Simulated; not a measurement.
SrO2 (I4/mmm, No. 139; cell taken from a computed entry)

Method: LDA (plane waves, PAW).

Settings: plane-wave cutoff 520 eV, 14×14×14 k mesh, Fermi–Dirac smearing 0.01 eV, scalar-relativistic PAW data made under PBE.

Cell: relaxed at this level.

```
Item                   Value
-------------------  -------
band gap             2.53 eV
Γ–Γ gap              5.12 eV
lattice parameter a  3.475 Å
lattice parameter c  6.461 Å
```

Spin–orbit coupling is not included.

Static lattice: no zero-point or thermal effects.

Computing time: roughly 16 core-seconds.

The program is a first-principles code.
